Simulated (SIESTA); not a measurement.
**SIESTA run on MnO2 (P4_2/mnm, 6 atoms in the cell): self-consistent single point**

Computed with GGA PBE, numerical atomic orbitals DZP, PseudoDojo PBE standard norm-conserving potentials (rewritten from UPF to PSML) (SIESTA 5.4.2).

This input was run:

```
# files in the folder: Mn.psml O.psml (PseudoDojo PBE standard)
SystemName  MnO2
SystemLabel MnO2

NumberOfAtoms                6
NumberOfSpecies              2
%block ChemicalSpeciesLabel
  1 25 Mn
  2 8 O
%endblock ChemicalSpeciesLabel
LatticeConstant              1.0 Bohr
%block LatticeVectors
     8.398744142    0.000000000    0.000000000
     0.000000000    8.398744142    0.000000000
     0.000000000    0.000000000    5.472176315
%endblock LatticeVectors
AtomicCoordinatesFormat      Fractional
%block AtomicCoordinatesAndAtomicSpecies
     0.000000000    0.000000000    0.000000000  1
     0.500000000    0.500000000    0.500000000  1
     0.304920000    0.304920000    0.000000000  2
     0.695080000    0.695080000    0.000000000  2
     0.195080000    0.804920000    0.500000000  2
     0.804920000    0.195080000    0.500000000  2
%endblock AtomicCoordinatesAndAtomicSpecies

XC.functional                GGA
XC.authors                   PBE
PAO.BasisSize                DZP
PAO.EnergyShift              0.005 Ry
MeshCutoff                   350 Ry
%block kgrid.MonkhorstPack
    5   0   0  0.0
    0   5   0  0.0
    0   0   7  0.0
%endblock kgrid.MonkhorstPack
OccupationFunction           MP
OccupationMPOrder            0
ElectronicTemperature        0.272 eV
Spin                         polarized
%block DM.InitSpin
  1 +4.00
  2 +4.00
  3 +0.00
  4 +0.00
  5 +0.00
  6 +0.00
%endblock DM.InitSpin

MaxSCFIterations             150
SCF.Mixer.Method             Broyden
SCF.Mixer.Weight             0.1
SCF.Mixer.History            8
SCF.DM.Tolerance             1.0E-04
Diag.ParallelOverK           true
WriteForces                  true
Charge.Mulliken              end
```

Output, abridged:

```
reinit: Reading from file input.fdf

reinit: System Name: MnO2
reinit: System Label: MnO2

NOTE on units for spin output:
{S} is the spin magnetic moment, in units of the Bohr magneton,
assuming a g-factor for the electron spin of exactly 2.
The spin magnetic moment is then numerically equal to the charge inbalance,
in units of electrons, between the spin-up and -down channels.

coor:   Atomic-coordinates input format  =     Fractional

siesta: Atomic coordinates (Bohr) and species
siesta:      0.00000   0.00000   0.00000  1        1
siesta:      4.19937   4.19937   2.73609  1        2
siesta:      2.56095   2.56095   0.00000  2        3
siesta:      5.83780   5.83780   0.00000  2        4
siesta:      1.63843   6.76032   2.73609  2        5
siesta:      6.76032   1.63843   2.73609  2        6

siesta: System type = bulk

initatomlists: Number of atoms, orbitals, and projectors:      6    90    88

siesta: ******************** Simulation parameters ****************************
redata: Spin configuration                          = collinear
redata: Time-Reversal Symmetry                      = T
redata: Number of Atomic Species                    =        2
redata: Mesh Cutoff                                 =   350.0000 Ry
redata: Net charge of the system                    =     0.0000 |e|
redata: Min. number of SCF Iter                     =        0
redata: Max. number of SCF Iter                     =      150
redata: SCF convergence failure will abort job
redata: SCF mix quantity                            = Hamiltonian
redata: Mix DM or H after convergence               =   F
redata: Recompute H after scf cycle                 =   F
redata: Mix DM in first SCF step                    =   T
redata: No kicks to SCF
redata: DM Mixing Weight for Kicks                  =     0.5000
redata: Require Harris convergence for SCF          =   F
redata: Harris energy tolerance for SCF             =     0.000100 eV
   [... lines left out ...]
diag: Used triangular part                          = Lower
diag: Absolute tolerance                            =  0.100E-15
diag: Orthogonalization factor                      =  0.100E-05
diag: Memory factor                                 =  1.0000

superc: Internal auxiliary supercell:     5 x     5 x     7  =     175
superc: Number of atoms, orbitals, and projectors:   1050  15750  15400

                        Single-point calculation

superc: Internal auxiliary supercell:     5 x     5 x     7  =     175
superc: Number of atoms, orbitals, and projectors:   1050  15750  15400

outcell: Unit cell vectors (Ang):
        4.444424    0.000000    0.000000
        0.000000    4.444424    0.000000
        0.000000    0.000000    2.895751

outcell: Cell vector modules (Ang)   :    4.444424    4.444424    2.895751
outcell: Cell angles (23,13,12) (deg):     90.0000     90.0000     90.0000
outcell: Cell volume (Ang**3)        :     57.1995
new_DM -- step:     1
Initializing Density Matrix...

Attempting to read DM from file... Failed...
DM filled with atomic data (user-defined):

InitMesh: MESH = 54 x 54 x 36 = 104976
InitMesh: Mesh cutoff (required, used) =   350.000   407.998 Ry

stepf: Methfessel-Paxton step function
       Using Hermite-Gauss polynomials of order  0
        iscf     Eharris(eV)        E_KS(eV)     FreeEng(eV)     dDmax    Ef(eV) dHmax(eV)
   scf:    1    -7594.550110    -7687.396879    -7687.408144  0.902530 -2.705904 24.952452
     spin moment: {S} , |S| = {        0.0        0.0    6.00000 }     6.00000
   scf:    2    -7726.981367    -7708.832878    -7708.851230  0.218041 -4.202848 16.659472
     spin moment: {S} , |S| = {        0.0        0.0    6.00000 }     6.00000
   scf:    3    -7664.054041    -7712.570872    -7712.755680  0.334506 -5.892388 13.176000
     spin moment: {S} , |S| = {        0.0        0.0    5.49725 }     5.49725
   scf:    4    -7705.020602    -7722.425280    -7722.467769  0.193600 -5.251678  7.875805
     spin moment: {S} , |S| = {        0.0        0.0    6.00000 }     6.00000
   scf:    5    -7727.642685    -7725.569889    -7725.621442  0.067223 -5.617323  3.101163
     spin moment: {S} , |S| = {        0.0        0.0    5.99966 }     5.99966
   scf:    6    -7723.756424    -7725.668461    -7725.746896  0.060369 -5.887613  2.857304
   [... lines left out ...]
   scf:   11    -7726.249255    -7726.240455    -7726.292869  0.004137 -5.741107  0.108764
     spin moment: {S} , |S| = {        0.0        0.0    5.97955 }     5.97955
   scf:   12    -7726.243682    -7726.242364    -7726.293665  0.001360 -5.735441  0.006495
     spin moment: {S} , |S| = {        0.0        0.0    5.98006 }     5.98006
   scf:   13    -7726.242101    -7726.242232    -7726.293677  0.000158 -5.735443  0.005126
     spin moment: {S} , |S| = {        0.0        0.0    5.97963 }     5.97963
   scf:   14    -7726.242260    -7726.242245    -7726.293683  0.000178 -5.735371  0.004047
     spin moment: {S} , |S| = {        0.0        0.0    5.97925 }     5.97925
   scf:   15    -7726.242271    -7726.242258    -7726.293685  0.000048 -5.735114  0.001463
     spin moment: {S} , |S| = {        0.0        0.0    5.97916 }     5.97916
   scf:   16    -7726.242241    -7726.242250    -7726.293685  0.000017 -5.734982  0.000820
     spin moment: {S} , |S| = {        0.0        0.0    5.97911 }     5.97911
SCF Convergence by DM+H criterion
max |DM_out - DM_in|         :     0.0000166992
max |H_out - H_in|      (eV) :     0.0008200438
SCF cycle converged after 16 iterations

Using DM_out to compute the final energy and forces

siesta: E_KS(eV) =            -7726.2422

siesta: E_KS - E_eggbox =     -7726.2422

siesta: Atomic forces (eV/Ang):
     1   -0.000000    0.000000   -0.000000
     2    0.000000    0.000000   -0.000000
     3    0.040207    0.040207    0.000000
     4   -0.040207   -0.040207    0.000000
     5   -0.040207    0.040207    0.000000
     6    0.040207   -0.040207    0.000000
   Tot   -0.000000   -0.000000    0.000000
   Max    0.040207
   Res    0.026804    sqrt( Sum f_i^2 / 3N )
   Max    0.040207    constrained

Stress tensor Voigt[x,y,z,yz,xz,xy] (kbar):      -18.42      -18.42      -10.43       -0.00        0.00        0.00
(Free)E + p*V (eV/cell)    -7725.7311
Target enthalpy (eV/cell)    -7726.2937

siesta: Program's energy decomposition (eV):
siesta: Ebs     =     -1481.689359
siesta: Eions   =     10646.066367
siesta: Ena     =      1171.552014
siesta: Ekin    =      3808.443531
siesta: Enl     =      -661.617201
siesta: Eso     =         0.000000
siesta: Edftu   =         0.000000
siesta: DEna    =        43.971648
siesta: DUscf   =         3.537862
siesta: DUext   =         0.000000
siesta: Ex      =     -1365.838082
siesta: Ec      =       -80.225656
siesta: Exc     =     -1446.063738
siesta: Eharris =     -7726.242241
siesta: Etot    =     -7726.242250
siesta: FreeEng =     -7726.293685

siesta: Atomic forces (eV/Ang):
siesta:      1   -0.000000    0.000000   -0.000000
siesta:      2    0.000000    0.000000   -0.000000
siesta:      3    0.040207    0.040207    0.000000
siesta:      4   -0.040207   -0.040207    0.000000
siesta:      5   -0.040207    0.040207    0.000000
siesta:      6    0.040207   -0.040207    0.000000
siesta: ----------------------------------------
siesta:    Tot   -0.000000   -0.000000    0.000000

siesta: Stress tensor (static) (eV/Ang**3):
siesta:    -0.011498    0.000000   -0.000000
siesta:     0.000000   -0.011498    0.000000
siesta:     0.000000   -0.000000   -0.006510

   [... lines left out ...]
siesta: Cell volume =         57.199494 Ang**3
siesta:          15.75777171         15.02472626  kBar
   [... lines left out ...]

mulliken: Spin DOWN

Species: Mn
Atom  Qatom  Qorb
               3s      4s      4s      3py     3pz     3px     4py     4pz
               4px     3dxy    3dyz    3dz2    3dxz    3dx2-y2 3dxy    3dyz
               3dz2    3dxz    3dx2-y2
   1  5.515   0.974   0.186  -0.058   0.989   0.985   0.989   0.107   0.099
              0.107   0.267   0.285   0.169   0.285   0.222  -0.011  -0.022

             -0.011  -0.022  -0.024
   2  5.515   0.974   0.186  -0.058   0.989   0.985   0.989   0.107   0.099
              0.107   0.267   0.285   0.169   0.285   0.222  -0.011  -0.022

             -0.011  -0.022  -0.024

Species: O
Atom  Qatom  Qorb
               2s      2s      2py     2pz     2px     2py     2pz     2px
               3Pdxy   3Pdyz   3Pdz2   3Pdxz   3Pdx2-y2
   3  3.245   0.930  -0.021   0.832   0.815   0.832  -0.061  -0.038  -0.061
              0.003   0.004   0.003   0.004   0.002
   4  3.245   0.930  -0.021   0.832   0.815   0.832  -0.061  -0.038  -0.061
   [... 5 lines left out ...]

mulliken: Qtot =       24.010

Mulliken Atomic Populations:
Atom #   charge [q] valence [e]      Sz [e]  Species
     1     1.110221   13.889779    2.860274  Mn
     2     1.110221   13.889779    2.860274  Mn
     3    -0.555111    6.555111    0.064641  O
     4    -0.555111    6.555111    0.064641  O
     5    -0.555111    6.555111    0.064641  O
     6    -0.555111    6.555111    0.064641  O
 Total    -0.000000                5.979110
```

The run converged in 16 iterations.

The starting cell comes from a database of computed structures (which also holds hypothetical and non-ambient phases and stackings), without a prior relaxation at this level. Its lattice was rescaled by a random factor within 2.5 % of one. The magnetic order is ferromagnetic, as set by the typed start; others were not searched. Real rutile-type MnO2 orders antiferromagnetically, in a helix, at low temperature, so this state is not its magnetic ground state. Values carry the incompleteness of an atom-centred basis.

Cost on one core of a shared machine: roughly 97 s.
